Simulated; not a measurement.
We consider antifluorite K₂O, described by B3LYP (VWN-RPA form) (PAW).

Settings: plane-wave cutoff 460 eV, 8×8×8 k mesh, Fermi–Dirac smearing 0.01 eV, scalar-relativistic PAW data made under PBE.

The cell has the measured lattice: a = b = c = 6.4401 Å, α = β = γ = 90.00°.

Task: Predict the band gap and smallest direct gap on the k points sampled.

Result: 
band gap: 3.40 eV (on the SCF k mesh) (indirect)
smallest direct gap on the k points sampled: 3.86 eV

Note: cell and atoms aren't relaxed at this level (pressure 0.3 GPa).

The computed numbers hold no vibrational or temperature effects.
